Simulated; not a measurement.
Start from GaAs in the zinc blende structure (space group F-43m, No. 216; a = 5.7461 Å).

Structures relaxed with PBE, PAW, 420 eV (scalar-relativistic without spin-orbit coupling), earlier PAW set.

Base:

Simulated powder pattern, Cu Kα1, λ = 1.54056 Å (kinematic, ideal powder, no thermal factors, no anomalous dispersion; the 8 strongest lines at most, above 2 %, up to 2θ = 90°):

```tsv
2θ (°)	I/Imax (%)	hkl
26.85	100	(111)
44.56	75	(220)
52.80	45	(311)
64.85	12	(400)
71.51	18	(331)
82.10	24	(422)
88.30	14	(511)
```

Perturbation: a fraction x = 0.5 of the As sites is given to Ir, ordered in a cell of 8 atoms (starting symmetry R3m) and fully relaxed.

Starting cell:

```yaml
crystal:
  lattice:
    - [-2.83518, 0.00000, -2.83518]
    - [-2.83518, 2.83518, 0.00000]
    - [5.67036, 8.50554, -8.50554]
  atoms:
    - { symbol: Ir, position: [0.93750, 0.93750, 0.18750] }
    - { symbol: As, position: [0.18750, 0.18750, 0.43750] }
    - { symbol: As, position: [0.43750, 0.43750, 0.68750] }
    - { symbol: Ir, position: [0.68750, 0.68750, 0.93750] }
    - { symbol: Ga, position: [0.00000, 0.00000, 0.00000] }
    - { symbol: Ga, position: [0.25000, 0.25000, 0.25000] }
    - { symbol: Ga, position: [0.50000, 0.50000, 0.50000] }
    - { symbol: Ga, position: [0.75000, 0.75000, 0.75000] }
```

After the change:

Simulated powder pattern, Cu Kα1, λ = 1.54056 Å (kinematic, ideal powder, no thermal factors, no anomalous dispersion; the 8 strongest lines at most, above 2 %, up to 2θ = 90°):

| 2θ (°) | I/Imax (%) | hkl |
|---|---|---|
| 6.69 | 55 | (003) |
| 27.00 | 33 | (0 0 12) |
| 27.26 | 100 | (104) |
| 44.98 | 46 | (1 0 16) |
| 45.32 | 47 | (110) |
| 53.25 | 16 | (0 1 20) |
| 53.55 | 30 | (1 1 12) |
| 53.70 | 15 | (024) |

The indices refer to each structure's own conventional cell; one index is shown for lines that coincide. The space group is now R3m (No. 160).

These are small ordered cells, not random alloys; other orderings at the same x differ. No phonon test of stability was made. The final runs are not spin-polarised.
